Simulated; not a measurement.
Consider the formation energy of V3Si (A15 (Cr3Si type), Pm-3n) from the elements. Reaction: Si (diamond) + 3 V (bcc) → V3Si (A15 (Cr3Si type)). The sign is products less reactants. The value is per atom of the solid.

V3Si (A15 (Cr3Si type), Pm-3n), 8 atoms in the cell; spin state with PBE: no moments, k-point mesh 10×10×10 on the run's own vectors.
```cif
data_Si2V6
_chemical_formula_sum 'V6 Si2'
_space_group_name_H-M_alt 'P 1'
_space_group_IT_number 1
_cell_length_a 4.70234
_cell_length_b 4.70234
_cell_length_c 4.70234
_cell_angle_alpha 90.000
_cell_angle_beta 90.000
_cell_angle_gamma 90.000
loop_
_space_group_symop_operation_xyz
  'x, y, z'
loop_
_atom_site_label
_atom_site_type_symbol
_atom_site_fract_x
_atom_site_fract_y
_atom_site_fract_z
_atom_site_occupancy
V1 V 0.25000 0.00000 0.50000 1
V2 V 0.75000 0.00000 0.50000 1
V3 V 0.50000 0.75000 0.00000 1
V4 V 0.50000 0.25000 0.00000 1
V5 V 0.00000 0.50000 0.75000 1
V6 V 0.00000 0.50000 0.25000 1
Si1 Si 0.00000 0.00000 0.00000 1
Si2 Si 0.50000 0.50000 0.50000 1
```

Si (diamond, Fd-3m), 2 atoms in the cell, k-point mesh 10×10×10 on the run's own vectors. Conventional cell: a = b = c = 5.4697 Å, α = β = γ = 90.00°.

V (bcc, Im-3m), 1 atom in the cell; spin state with PBE: no moments, k-point mesh 28×28×28 on the run's own vectors. Conventional cell: a = 2.999 Å, b = 2.999 Å, c = 2.999 Å, α = 90.00°, β = 90.00°, γ = 90.00°.

Plane-wave PAW calculations with the program, its PAW set soft_1, cutoff 420 eV. The structures are at rest with PBE. Neutral cells; Fermi-Dirac smearing of at most 0.10 eV in the solids, energies taken to zero width. A dispersion term (D3(BJ), or D4 for r2SCAN) was computed beside these levels and is taken off wherever the name lacks it. Space groups of crystals are read within 0.01 Å. No zero-point or thermal terms. Cells are local rest points, mostly with their start's symmetry.

Task: Predict the value from PBE.

Result: -0.47 eV/atom, for Si (diamond) + 3 V (bcc) → V3Si (A15 (Cr3Si type)).
